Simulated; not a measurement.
# SbSI (Pnma, No. 62, 12 atoms in the cell; start mp-1095595)

Calculation: dielectric-dependent PBEsol hybrid (PAW).

Numerical settings: plane-wave cutoff 460 eV, 4×2×6 k mesh (along the axes of the cell as run), Fermi–Dirac smearing 0.01 eV, exact-exchange fraction 0.091 as found, scalar-relativistic PAW data made under PBE.

Cell (relaxed with PBEsol):

```yaml
crystal:
  lattice:
    - [8.46057, 0.00000, 0.00000]
    - [0.00000, 10.18507, 0.00000]
    - [0.00000, 0.00000, 4.03661]
  atoms:
    - { symbol: Sb, position: [0.62017, 0.37496, 0.26979] }
    - { symbol: Sb, position: [0.37983, 0.62504, 0.76979] }
    - { symbol: Sb, position: [0.87983, 0.87496, 0.76979] }
    - { symbol: Sb, position: [0.12017, 0.12504, 0.26979] }
    - { symbol: S, position: [0.34142, 0.45560, 0.26977] }
    - { symbol: S, position: [0.65858, 0.54440, 0.76977] }
    - { symbol: S, position: [0.15858, 0.95560, 0.76977] }
    - { symbol: S, position: [0.84142, 0.04440, 0.26977] }
    - { symbol: I, position: [0.01735, 0.67328, 0.26976] }
    - { symbol: I, position: [0.98265, 0.32672, 0.76976] }
    - { symbol: I, position: [0.48265, 0.17328, 0.76976] }
    - { symbol: I, position: [0.51735, 0.82672, 0.26976] }
```

| Property | Value |
|---|---|
| band gap | 1.96 eV |
| smallest direct gap on the k points sampled | 2.13 eV |
| Γ–Γ gap | 2.53 eV |

Note: cell and atoms aren't relaxed at this level (pressure -0.3 GPa).

Spin–orbit coupling is not included.

Computed values are for the static lattice.

Cost on a shared machine: about 50 core-minutes (a rough figure).

A start named mp-… is a Materials Project structure, which need not be a measured phase.
